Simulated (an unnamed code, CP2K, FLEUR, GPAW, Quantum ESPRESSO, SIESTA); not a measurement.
**NiSb (P1, 4 atoms in the cell) computed with different codes at matched settings**

Self-consistent single point.

```xyz
4
Lattice="3.9297 0.0000 0.0000 -1.9648 3.4032 0.0000 0.0000 0.0000 5.1162" Properties=species:S:1:pos:R:3 pbc="T T T"
Ni    -0.0178    -0.0107     0.0080
Ni    -0.0099     0.0053     2.5784
Sb     0.0306     2.2720     1.2772
Sb     1.9619     1.1366     3.8108
```

Shared settings, as the unnamed code writes them: kpoints.mp_grid.grid = 5 5 4; scf.occupations.method = gaussian; scf.occupations.width = 0.02 Ry. Potentials and cutoffs stand in the table.

| code | model | pressure (GPa) | largest force (eV/Å) | cutoff |
|---|---|---|---|---|
| GPAW | LDA (Perdew-Wang 92), GPAW PAW datasets LDA (gpaw-data 1.0.1) | -5.21 | 0.296 | 800 eV |
| unnamed code | LDA (PW92), default PAW files made with PBE | -4.98 | 0.298 | 30.9 Ry |
| FLEUR | LDA (Perdew-Zunger), all-electron FLAPW (FLEUR), scalar-relativistic valence | – | 0.309 | Kmax 3.5 1/bohr |
| Quantum ESPRESSO | LDA (PZ), PSlibrary ultrasoft (LDA) pseudopotentials | -5.20 | 0.307 | 50 Ry |
| CP2K | LDA (Pade form), GPW, DZVP-MOLOPT-SR-GTH basis, GTH-PADE potentials (GTH_POTENTIALS) | -3.62 | 0.313 | grid 600 Ry |
| SIESTA | LDA PW92, numerical atomic orbitals DZP, PseudoDojo LDA standard norm-conserving potentials (rewritten from UPF to PSML) | -6.31 | 0.337 | grid 350 Ry |

Size of the force on each atom (eV/Å): Sizes of forces hide their directions.

| code | Ni1 | Ni2 | Sb3 | Sb4 |
|---|---|---|---|---|
| GPAW | 0.192 | 0.224 | 0.296 | 0.216 |
| unnamed code | 0.194 | 0.224 | 0.298 | 0.219 |
| FLEUR | 0.203 | 0.231 | 0.309 | 0.226 |
| Quantum ESPRESSO | 0.200 | 0.231 | 0.307 | 0.222 |
| CP2K | 0.210 | 0.229 | 0.313 | 0.226 |
| SIESTA | 0.202 | 0.229 | 0.337 | 0.256 |

A dash marks a value that a program does not give, or that is left out as unsure.

On the unnamed code's run: spin-orbit coupling is off. Spin polarisation is off.

The spread over the programs that give each value: pressure within 2.69 GPa; largest force within 0.041 eV/Å.

CP2K and SIESTA use small atom-centred bases, whose incompleteness enters pressures, forces and empty levels differently from a plane-wave cutoff. FLEUR treats all electrons, but the usual bases taken here (sphere radii, linearisation, local orbitals, empty states) were not tested for convergence, so the values are no reference for the others. The unnamed code's pressure is given at a fixed set of plane waves, as the other plane-wave codes print theirs; with its correction for the finite basis it is -4.90 GPa. The same LDA comes in different parametrisations, which differ slightly. In the pressure, CP2K (by 1.58) and SIESTA (by 1.12) lie more than 1 GPa from the median of the plane-wave programs.

The starting cell comes from a database of computed structures (which also holds hypothetical and non-ambient phases and stackings), without a prior relaxation at this level. Its atoms were displaced at random from the sites of space group no. 194.

Keys are those of the unnamed code.
